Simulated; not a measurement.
Si (Fd-3m), the program with PBEsol, rigid bands: N_v = 3.42e19 cm⁻³ at 300 K and a hole conductivity mass of 0.319 mₑ.

Problem. For 1e17 holes per cm³ at 300 K, place the Fermi level, estimate the Seebeck coefficient of a parabolic band with constant τ, and give mobility and conductivity for τ = 50 fs.

Solution. The level lies k_BT ln(N_v/p) = 0.151 eV above the valence-band maximum. S ≈ +(k_B/e)[ln(N_v/p) + 5/2] = 718 μV/K, against 714 μV/K from the full bands (mean over directions). μ = eτ/m = 276 cm²/(V·s) and σ = peμ = 4.42 S/cm. τ is assumed, not computed.

Band transport and this doping are assumed; polarons and phonon drag are left out. Spin-orbit coupling is left out; where it splits the top of the valence band, N_v and the p-type Seebeck coefficient come out somewhat high without it.
